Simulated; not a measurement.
This concerns the formation energy of GaN (rock salt, Fm-3m) from the elements. Reaction: Ga (Cmce) + 1/2 N2 (gas) → GaN (rock salt). Negative: the products are lower in energy. The value is per atom of the solid.

GaN (rock salt, Fm-3m), 2 atoms in the cell; this is a structure built by hand that this text hasn't matched to a measured one, k-point mesh 14×14×14 on the run's own vectors.
```xyz
2
Lattice="0.0000 2.1340 2.1340 2.1340 0.0000 2.1340 2.1340 2.1340 0.0000" Properties=species:S:1:pos:R:3 pbc="T T T"
N      0.0000     0.0000     0.0000
Ga     2.1340     2.1340     2.1340
```

Ga (Cmce), 4 atoms in the cell, k-point mesh 16×16×14 on the run's own vectors. Conventional cell: a = 4.5914 Å, b = 7.7352 Å, c = 4.5770 Å, α = 90.00°, β = 90.00°, γ = 90.00°.

An isolated N2 molecule (singlet) in a box of 11 × 11 × 13 Å.

Plane-wave PAW calculations with the program, its default PAW set, cutoff 420 eV, 500 eV for r2SCAN. The structures are at rest with PBE+D3(BJ); other levels are single points on them. HSE06 runs on coarser k-point meshes, mended by the PBE difference between the two meshes. Some cells are metallic or hold partly filled levels, where a hybrid on a coarse mesh is less sure. Neutral cells; Fermi-Dirac smearing of at most 0.10 eV in the solids, energies taken to zero width. The lattices are those relaxed with PBE+D3(BJ), so at other levels the solids can be strained, which adds to the spread. A dispersion term (D3(BJ), or D4 for r2SCAN) was computed beside PBE, r2SCAN and HSE06, not LDA or PBEsol, and is taken off wherever the name lacks it. Static lattices, no vibrational contributions.

Levels: PBE, LDA, PBEsol, r2SCAN, HSE06, HSE06+D3(BJ).

Do the levels agree on the sign?

uphill: PBE (0.04); downhill: LDA (-0.32), PBEsol (-0.16), r2SCAN (-0.18), HSE06 (-0.08), HSE06+D3(BJ) (-0.24) (values in eV/atom; within 0.02 eV/atom of zero counts as too close to call). The levels span 0.36 eV/atom, from LDA (-0.32) to PBE (0.04). They disagree on the sign.
